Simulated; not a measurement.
ZnO under load (space group P6_3mc), r2SCAN with spin-orbit coupling, rigid bands run with an electronic-structure code. Condition of this run: biaxial stress in the c plane of -8.8 GPa (compression positive) (the target of the relaxation). Band gap 1.24 eV, N_c = 2.20e18 cm⁻³ and N_v = 7.33e19 cm⁻³ at 300 K, conductivity masses along z (a = (3.38, 0.00, 0.00) Å; b = (-1.69, 2.93, 0.00) Å; c = (0.00, 0.00, 4.94) Å) of 0.216 mₑ (electrons) and 3.66 mₑ (holes). Take k_BT = 0.02585 eV.

Q: What built-in voltage has an abrupt junction with N_A = 1e16 and N_D = 1e17 cm⁻³, all dopants ionised?

A: V_bi = E_g/e − (k_BT/e) ln(N_c N_v/(N_A N_D)) = 1.24 − 0.02585 × 11.99 = 0.93 V, for the computed gap.

Q: What thermal injection velocity √(2k_BT/πm) limits a ballistic channel along the direction named?

A: 1.16e7 cm/s for electrons and 2.81e6 cm/s for holes, a ratio of √(m_h/m_e) = 4.12, for dilute carriers.

Q: Find the intrinsic carrier density and the intrinsic Fermi level.

A: n_i = √(N_c N_v) exp(−E_g/2k_BT) = 1.27e19 × exp(−23.98) = 4.9e8 cm⁻³. The level lies (k_BT/2) ln(N_v/N_c) = 45 meV from mid-gap (positive towards the conduction band). Each 0.1 eV added to the gap lowers n_i by a factor of 6.9.

Rigid bands with the computed gap; masses take one relaxation time for all states. Geometry: cell and atoms relaxed with PBEsol.
